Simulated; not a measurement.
Alloy series in TaN

Start from TaN in the rock salt structure (space group Fm-3m, No. 225; a = 4.3963 Å).

The other end (x = 1) is VN in the rock salt structure (space group Fm-3m, No. 225; weakly magnetic (sensitive to the mesh)): 8.63 Å³/atom, gap zero.

V replaces a fraction x of Ta; each row is one arrangement (x, atoms in the cell, starting space group or random), fully relaxed.

The values are results of r2SCAN, PAW, 500 eV (spin-orbit coupling left out), not measurements.

Candidates:
(a) x(V) = 0.5, 8 atoms, P4/nmm
(b) x(V) = 0.75, 8 atoms, I4/mmm
(c) x(V) = 0.25, 8 atoms, C2/m
(d) x(V) = 0.333, 6 atoms, P-3m1

Before the change:

| Quantity | Result |
|---|---|
| Volume per atom | 10.62 Å³ |

Task: Order them by volume per atom, highest first.

Result: (c) x(V) = 0.25, 8 atoms, C2/m (10.40 Å³), (d) x(V) = 0.333, 6 atoms, P-3m1 (10.28 Å³), (a) x(V) = 0.5, 8 atoms, P4/nmm (9.91 Å³), (b) x(V) = 0.75, 8 atoms, I4/mmm (9.61 Å³)

Other magnetic orders, which the real material may have, were not ruled out. Each cell is one ordered arrangement of few atoms, which overstates ordering effects compared with a random alloy. Stability against distortions was not tested. Starting moments died away, wholly or in part, for Ta → V and x(V) = 0.75, 8 atoms, I4/mmm; another magnetic solution may exist. Spin-polarised in the final run: TaVN2, VN, TaV3N4, Ta3VN4 and Ta2VN3; the other runs are not. This is not the structure that TaN has at room temperature and ambient pressure.
